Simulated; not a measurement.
CdCu2GeSe4, response to strain

Consider CdCu2GeSe4 (space group I-42m, No. 121; a = 5.730 Å, c = 11.024 Å). Axes: x, y, z lie along a, b, c of the conventional cell.

Strains are applied to the cell and any free atomic positions relax.

The values are results of PBEsol, PAW, 420 eV (spin-orbit coupling left out), not measurements.

Notes on the quantities. pressure: mean of the normal stresses, compression positive; energy relative to the base: free energy F.

| variant | pressure | energy relative to the base | shortest interatomic distance |
|---|---|---|---|
| base | 0.0 GPa | 0 meV/atom | 2.382 Å |
| uniaxial strain ε_xx = +0.75 % | -0.5 GPa | +0.3 meV/atom | 2.388 Å |
| uniaxial strain ε_xx = +1.50 % | ? | +1.4 meV/atom | ? |
| uniaxial strain ε_xx = +2.25 % | -1.4 GPa | +3.1 meV/atom | 2.401 Å |
| uniaxial strain ε_xx = +3.00 % | -1.9 GPa | +5.4 meV/atom | 2.408 Å |

Problem. Complete the table.

Solution. 
- uniaxial strain ε_xx = +1.50 %, pressure: -1.0 GPa
- uniaxial strain ε_xx = +1.50 %, shortest interatomic distance: 2.395 Å

Whether these cells are dynamically stable was not tested. All final runs are without spin polarisation.
